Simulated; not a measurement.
## HfO2, response to strain

The reference is HfO2 (space group P4_2/nmc, No. 137).

```xyz
6
Lattice="3.6044 0.0000 0.0000 0.0000 3.6044 0.0000 0.0000 0.0000 5.2643" Properties=species:S:1:pos:R:3 pbc="T T T"
Hf     0.0000     0.0000     0.0000
Hf     1.8022     1.8022     2.6321
O      0.0000     1.8022     1.0173
O      0.0000     1.8022     3.6494
O      1.8022     0.0000     1.6149
O      1.8022     0.0000     4.2470
```

Cartesian axes are those of the cell as printed.

Strains are applied to the cell and any free atomic positions relax; under biaxial strain the out-of-plane vector relaxes too.

Level of theory: plane-wave PAW DFT at the PBE level (unnamed code 420 eV), spin-orbit coupling left out.

Candidates:
(a) tensor shear ε_xy = −0.89 %
(b) isotropic strain −0.33 %
(c) biaxial strain −2.39 %, plane normal [001], relaxed out of plane

Base values:

- Band gap: 4.67 eV

Q: Order them by band gap, lowest first.

A: (a) tensor shear ε_xy = −0.89 % (4.64 eV), (b) isotropic strain −0.33 % (4.67 eV), (c) biaxial strain −2.39 %, plane normal [001], relaxed out of plane (4.69 eV)

With Hf present, leaving out spin-orbit coupling can change the band edges. Whether these cells are dynamically stable was not tested. This is not the structure that HfO2 has at room temperature and ambient pressure.
